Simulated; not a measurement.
# AlAs: element substitutions

The reference is AlAs in the zinc blende structure (space group F-43m, No. 216; a = 5.675 Å).

Each row replaces one element on all its sites; cell and atoms are relaxed.

Computed with PBEsol, PAW, 420 eV (no SOC).

| change | lattice parameter a | band gap |
|---|---|---|
| base | 567.5 pm | 1.34 eV |
| As → Sn | 620.7 pm | zero |
| As → Cu | … | zero |
| As → N | 437.8 pm | 3.19 eV |
| As → C | 463.0 pm | zero |

Question: Complete the table.

Answer: 
- As → Cu, lattice parameter a: 547.1 pm

No phonon test of stability was made. As relaxed here, AlSn, AlCu and AlC are hypothetical phases, not in the database extracts checked. The final runs are not spin-polarised. An odd electron count without spin: AlSn and AlC. This is not the structure that AlN has at room temperature and ambient pressure.
